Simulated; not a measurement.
# MgSe: stress against strain

MgSe (rock salt, Fm-3m, 20.485 Å³/atom at rest) under an equal strain ε in the (001) plane with the normal axis free, as in a coherent film. r2SCAN in a plane-wave DFT program (PAW, default set), 500 eV, 10×10×10 Γ-centred mesh, Fermi-Dirac smearing 0.05 eV; ions are relaxed within the symmetry of each cell. Stress is positive for a compressed cell.

Here s stands for strain and y for stress xx.

```csv
strain (%),stress xx (GPa)
-1.50,2.30
-1.00,1.48
-0.50,0.72
0.00,-0.01
0.50,-0.68
1.00,-1.31
1.50,-1.91
3.00,?
```

Taking a straight line for y over the 7 complete rows: Means: s 0, y 0.084. About the means, the sum of products is -9.8050 and the sum of squares of s is 7.0000; the slope is their ratio. Least squares gives y = 0.084 - 1.4007·s. Residuals (row less fit): 0.115, -0.005, -0.064, -0.094, -0.064, 0.007, 0.107; standard error 0.091 (degrees of freedom: 5). The slope gives the biaxial elastic modulus of this plane = 140 ± 3 GPa.

Task: Predict the withheld y at s = 3.00 from the fit, and compare with the calculation.

Result: y = 0.084 - 1.4007 × 3.0 = -4.118 GPa. The calculation gives -3.45 GPa, 0.668 GPa above the prediction (11.6 % of the range of y from 2.30 to -3.45 GPa, this row included). The row lies outside the fitted rows, so this is an extrapolation. From the scatter of the fitted rows alone, a prediction at this place has a standard error of 0.142 GPa, so the miss is 4.7 times that.

One order more, fitted to all 13 runs of the series, follows each within 0.03, so the miss is the next term of a smooth law. Rows are the converged runs of the series near zero and its far end; series whose fitted rows scatter by over a few per cent of the range, as at a crossing or softening among them, aren't shown in this form. Most that stay on the fit to the last digits aren't either.
